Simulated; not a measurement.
Base system: GeTe (space group R3m, No. 160).

```
GeTe
1.0
    2.11331     1.22012     3.63992
   -2.11331     1.22012     3.63992
    0.00000    -2.44024     3.63992
Ge Te
1 1
Direct
  0.23423   0.23423   0.23423
  0.76577   0.76577   0.76577
```

Cartesian axes are those of the cell as printed.

Level of theory: Kohn–Sham DFT with the PBE functional, run with PAW and 420 eV plane waves, without spin-orbit coupling.

For the base:

| Property | Result |
|---|---|
| Pressure | 0.00 GPa |

Modification: the cell is stretched by 1.44 % along y with no lateral relaxation; the atoms relax in the strained cell.

### Question
How does this affect the energy relative to the base and pressure?

### Answer
The energy rises by 1.5 meV/atom; the pressure (mean of the normal stresses, compression positive) goes from zero to -0.56 GPa.

Whether these cells are dynamically stable was not tested.
